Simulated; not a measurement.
# Unnamed-code run on BaAlSiH (P3m1, 4 atoms in the cell): self-consistent single point

Method: PBEsol, default PAW files made with PBE (plane waves; the unnamed code).

This input was run:

Unnamed-code input:
```yaml
crystal:
  lattice:
    - [4.312559, 0.000000, 0.000000]
    - [-2.156279, 3.734785, 0.000000]
    - [0.000000, 0.000000, 5.236237]
  atoms:
    - { symbol: Ba, position: [0.000000, 0.000000, 0.009989] }
    - { symbol: Al, position: [0.666667, 0.333333, 0.465250] }
    - { symbol: Si, position: [0.333333, 0.666667, 0.542310] }
    - { symbol: H, position: [0.666667, 0.333333, 0.134910] }
basis:
  ecutwfc: 420.0
kpoints:
  mp_grid: { grid: [7, 7, 5] }
hamiltonian:
  xc: pbesol
  pseudopotentials: { kind: paw }
scf:
  occupations: { method: fermi_dirac, width: 0.02 }
output:
  forces: true
  eigenvalues: true
  stress: true
```

Log, with long lists cut:

```
WARN the atoms were moved onto the symmetric positions of the space group found under crystal.symmetry.tolerance 1.0e-5 (fractional …
WARN dft: RAYON_NUM_THREADS=1 ignored (pool sized by the plan → 1); use --threads N
Pseudopotentials: kind: paw
Pseudopotential: Ba, paw, valence charge 10
Pseudopotential: Al, paw, valence charge 3
Pseudopotential: Si, paw, valence charge 4
Pseudopotential: H, paw, valence charge 1
Crystal: 4 atoms, lattice volume = 84.337 Å³
Basis set: ecut = 420 eV, 1607 PW (Γ), exchange–correlation on 60×60×72 points (8 copies of the dense FFT grid, shifted against one another)
Bands: 13, of which v1, the nominal top of the filled ones, is band 9 counted from 1 (8 counted from 0)
Symmetry: 6 space group operations
Space group: P3m1 (ITA 156), of the structure as read, at distance tolerance 4.4e-5 Å
k-points: 32 of 245 (time reversal used)
PAW frozen core: Ba, regenerated for the run's functional, and the local potential with it
PAW frozen core: Al, regenerated for the run's functional, and the local potential with it
PAW frozen core: Si, regenerated for the run's functional, and the local potential with it
Initial density: superposition of atomic densities (neutral atoms: chi_scale 0, normalization atom), corrected by the library's trained network
Initial wavefunctions: pseudopotential atomic-orbital guess
Eigensolver: davidson
Functional: x = pbesol(κ = 0.804, μ = 0.12345679012345678), c = pbesol(β = 0.046)
SCF iter   1: F=—  HF=-7026.204919 eV  |F-HF|=—  |Δ(HF+E_count)|=         —  Δρ=4.70e-3  dr2=2.70e-2  ethr=1.77e-3  ⟨swp⟩=7.6  Hψ=3184  notcnv=0
all-band conjugate gradients solve this SCF's bands
preconditioner: auto → Resta (q_TF=auto, 2.109 Å⁻¹)
SCF iter   2: F=—  HF=-7026.197954 eV  |F-HF|=—  |Δ(HF+E_count)|=   6.97e-3  Δρ=2.26e-3  dr2=5.98e-3  ethr=1.50e-4  ⟨swp⟩=2.2  Hψ=806  notcnv=0
SCF iter   3: F=—  HF=-7026.196544 eV  |F-HF|=—  |Δ(HF+E_count)|=   1.41e-3  Δρ=3.15e-4  dr2=1.07e-4  ethr=3.32e-5  ⟨swp⟩=2.9  Hψ=742  notcnv=0
SCF iter   4: F=—  HF=-7026.196546 eV  |F-HF|=—  |Δ(HF+E_count)|=   2.37e-6  Δρ=9.45e-5  dr2=1.61e-5  ethr=5.95e-7  ⟨swp⟩=2.5  Hψ=630  notcnv=0
SCF iter   5: F=—  HF=-7026.196521 eV  |F-HF|=—  |Δ(HF+E_count)|=   2.51e-5  Δρ=1.94e-5  dr2=4.58e-7  ethr=8.96e-8  ⟨swp⟩=2.5  Hψ=620  notcnv=0
SCF iter   6: F=-7026.196521 eV  HF=-7026.196521 eV  |F-HF|=4.35e-10  |Δ(HF+E_count)|=   1.40e-7  Δρ=4.42e-6  dr2=2.11e-8  ethr=5.56e-10  ⟨swp⟩=5.1  Hψ=2115  notcnv=0
SCF 1 converged in 6 iterations: F = -7026.196521 eV  dr2 = 2.11e-8
SCF converged after 6 iterations
Free energy (F): -7026.196521 eV
Harris-Foulkes:  -7026.196521 eV  (|F-HF|=4.35e-10)
Internal energy: -7026.196521 eV  (E = F + TS)
E sigma→0 (E₀):  -7026.196521 eV
Fermi energy:    7.154770 eV
--- Per-component energies (eV) ---
  E_band       = -39.904333
  E_kinetic    = 244.247593
  E_local      = -320.251207  (includes V_loc(G=0)·N_el)
  E_nonlocal   = 95.953890
  E_hartree    = 103.319445
  E_xc         = -269.542158
  E_vxc        = -222.870956  (∫ρ·V_xc dr)
  E_paw        = -6094.599009  (= ΣΔE_a)
  E_vpaw       = -43.621429  (= ΣTr[D̂ρ^β])
  E_aug_tail   = -0.001185  (compensation charges beyond the density's cutoff)
  E_ewald      = -785.526022
  E_core_change = 0.202133  (= ΣΔE_core)
  E_smearing   = -0.000000  (= −TS)
  E_closure    = -0.000000  (closes the sum)
  Σ components = -7026.196521   (vs F -7026.196521, Δ=0.00e0)
--- Forces (eV/Å), atoms counted from 1 ---
  atom   1  Ba    -0.00000000    -0.00000000    -0.13163601
  atom   2  Al     0.00000000     0.00000000     0.20024481
  atom   3  Si    -0.00000000    -0.00000000     0.07839931
  atom   4  H     -0.00000000    -0.00000000    -0.14696602
  max |Σ_I F_I| component: 4.21e-5 eV/Å
--- Stress (GPa, compression-positive) ---
       -1.251635       0.000000      -0.000000
        0.000000      -1.251635      -0.000000
       -0.000000      -0.000000      -1.741065
  P = ⅓ Tr σ = -1.4148 GPa (-14.148 kbar)
  The stress holds the Pulay correction. Without it, at fixed plane waves, as pw.x and ABINIT print it: P = -1.4520 GPa
--- Band table (eV; the first three rows and the last of 32) ---
  k-point 0: bands = ["-20.3142", "-5.7011", "-5.3160", "-5.3160", "-1.8633", "2.7725", "6.1474", "6.4159", "6.4159", "8.1880", "9.9212", "9.9212", "11.0330"]
  k-point 1: bands = ["-20.3131", "-5.7945", "-5.3132", "-5.3132", "-1.5916", "2.4398", "6.3459", "6.5136", "6.5136", "8.3653", "9.3056", "9.3056", "10.3374"]
  k-point 2: bands = ["-20.3114", "-5.9313", "-5.3088", "-5.3088", "-1.0893", "1.8526", "6.7035", "6.7035", "6.7161", "8.6932", "8.7718", "8.7718", "9.5901"]
  k-point 31: bands = ["-20.2551", "-5.8956", "-5.6607", "-5.6295", "0.0266", "1.3011", "3.9240", "4.6285", "6.3520", "10.0106", "10.2530", "10.7582", "11.2006"]
```

The run converged in 6 iterations.

The starting cell comes from a database of computed structures (which also holds hypothetical and non-ambient phases and stackings), without a prior relaxation at this level. Its lattice was rescaled by up to half a per cent. One atom was moved a little off its site on purpose. The unnamed code's pressure includes its estimate of the finite-basis (Pulay) stress.
